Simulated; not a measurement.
# Band gap of cubic perovskite CsCaF3 at several levels of theory

No measured value is used here.

| level (code) | value (eV) | cell (Å³/atom) |
|---|---|---|
| LDA | 7.31 | 17.12 |
| LDA+SOC | (withheld) | 18.54 |
| BLYP | 7.29 | 18.54 |
| PBEsol+SOC | 7.05 (direct) | 18.15 |
| r²SCAN+SOC | (withheld) | 18.43 |
| r²SCAN0 | 10.48 | 18.54 |
| Hartree–Fock | 18.50 | 18.54 |
| G0W0@PBEsol+SOC | 10.83 ± 0.01 | 18.54 |

Task: Complete the blanks.

Result: 
- LDA+SOC, value (eV): 6.77 (direct)
- r²SCAN+SOC, value (eV): 8.01 (direct)

Computed values are for a static lattice. Levels without +SOC have no spin–orbit coupling; where heavier elements are present it shifts gaps, mostly down, and can invert bands.  A ± on a computed value is a rough bar: the spread of its extrapolation, a floor set from checks against published values, or a statistical error. LDA, PBEsol+SOC, r²SCAN+SOC: the relaxation could not lower the start's symmetry, so the cell can be a saddle point above a distorted one. Values are at a fixed cell, not relaxed at this level and not confirmed as the measured one; LDA at the level's own relaxed cell; PBEsol+SOC at the level's own relaxed cell; r²SCAN+SOC at the level's own equilibrium cell. Cutoffs and k meshes differ between the levels. The program's density-functional and Hartree–Fock values are scalar-relativistic unless marked +SOC, with PAW data made under PBE.
